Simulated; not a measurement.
Start of a relaxation of (CaTiO3)4/(KNbO3)4 cubic perovskite (001) superlattice on KNbO3 (CaTiO3 and KNbO3 held in this type, which need not be the stable form; untilted, as the cell's symmetry holds it, where a distortion can lie lower):

```
CELL_PARAMETERS angstrom
      4.02643     0.00000     0.00000
      0.00000     4.02643     0.00000
      0.00000     0.00000    31.06500
ATOMIC_POSITIONS crystal
  Ca 0.00000 0.00000 0.00000
  O  0.50000 0.50000 0.00000
  Ti 0.50000 0.50000 0.06019
  O  0.50000 0.00000 0.06019
  O  0.00000 0.50000 0.06019
  Ca 0.00000 0.00000 0.12039
  O  0.50000 0.50000 0.12039
  Ti 0.50000 0.50000 0.18058
  O  0.50000 0.00000 0.18058
  O  0.00000 0.50000 0.18058
  Ca 0.00000 0.00000 0.24077
  O  0.50000 0.50000 0.24077
  Ti 0.50000 0.50000 0.30097
  O  0.50000 0.00000 0.30097
  O  0.00000 0.50000 0.30097
  Ca 0.00000 0.00000 0.36116
  O  0.50000 0.50000 0.36116
  Ti 0.50000 0.50000 0.42135
  O  0.50000 0.00000 0.42135
  O  0.00000 0.50000 0.42135
  K  0.00000 0.00000 0.48385
  O  0.50000 0.50000 0.48385
  Nb 0.50000 0.50000 0.54866
  O  0.50000 0.00000 0.54866
  O  0.00000 0.50000 0.54866
  K  0.00000 0.00000 0.61347
  O  0.50000 0.50000 0.61347
  Nb 0.50000 0.50000 0.67827
  O  0.50000 0.00000 0.67827
  O  0.00000 0.50000 0.67827
  K  0.00000 0.00000 0.74308
  O  0.50000 0.50000 0.74308
  Nb 0.50000 0.50000 0.80789
  O  0.50000 0.00000 0.80789
  O  0.00000 0.50000 0.80789
  K  0.00000 0.00000 0.87269
  O  0.50000 0.50000 0.87269
  Nb 0.50000 0.50000 0.93750
  O  0.50000 0.00000 0.93750
  O  0.00000 0.50000 0.93750
```

These are PBE (plane waves to 420 eV, PAW) values and carry that method's errors. Scalar-relativistic, without spin–orbit coupling; the runs are not spin-polarised. Its k-point mesh 9×9×1, Fermi–Dirac width 0.05 eV.

Held fixed: cell quantities a, b, angles; free forces relaxed under 0.02 eV/Å.

What does it relax into, and how much energy is released?

The energy falls by 1.380 eV, and the end has space group P4mm, which the start had and the run cannot lower.

```
CELL_PARAMETERS angstrom
      4.02643     0.00000     0.00000
      0.00000     4.02643     0.00000
      0.00000     0.00000    31.49726
ATOMIC_POSITIONS crystal
  Ca 0.00000 0.00000 0.00520
  O  0.50000 0.50000 0.99695
  Ti 0.50000 0.50000 0.05923
  O  0.50000 0.00000 0.05619
  O  0.00000 0.50000 0.05619
  Ca 0.00000 0.00000 0.12652
  O  0.50000 0.50000 0.11844
  Ti 0.50000 0.50000 0.18080
  O  0.50000 0.00000 0.17771
  O  0.00000 0.50000 0.17771
  Ca 0.00000 0.00000 0.24817
  O  0.50000 0.50000 0.24001
  Ti 0.50000 0.50000 0.30223
  O  0.50000 0.00000 0.29914
  O  0.00000 0.50000 0.29914
  Ca 0.00000 0.00000 0.37020
  O  0.50000 0.50000 0.36160
  Ti 0.50000 0.50000 0.42295
  O  0.50000 0.00000 0.41898
  O  0.00000 0.50000 0.41898
  K  0.00000 0.00000 0.48461
  O  0.50000 0.50000 0.48655
  Nb 0.50000 0.50000 0.54780
  O  0.50000 0.00000 0.55033
  O  0.00000 0.50000 0.55033
  K  0.00000 0.00000 0.61360
  O  0.50000 0.50000 0.61513
  Nb 0.50000 0.50000 0.67637
  O  0.50000 0.00000 0.67893
  O  0.00000 0.50000 0.67893
  K  0.00000 0.00000 0.74212
  O  0.50000 0.50000 0.74369
  Nb 0.50000 0.50000 0.80499
  O  0.50000 0.00000 0.80754
  O  0.00000 0.50000 0.80754
  K  0.00000 0.00000 0.87032
  O  0.50000 0.50000 0.87221
  Nb 0.50000 0.50000 0.93416
  O  0.50000 0.00000 0.93781
  O  0.00000 0.50000 0.93781
```
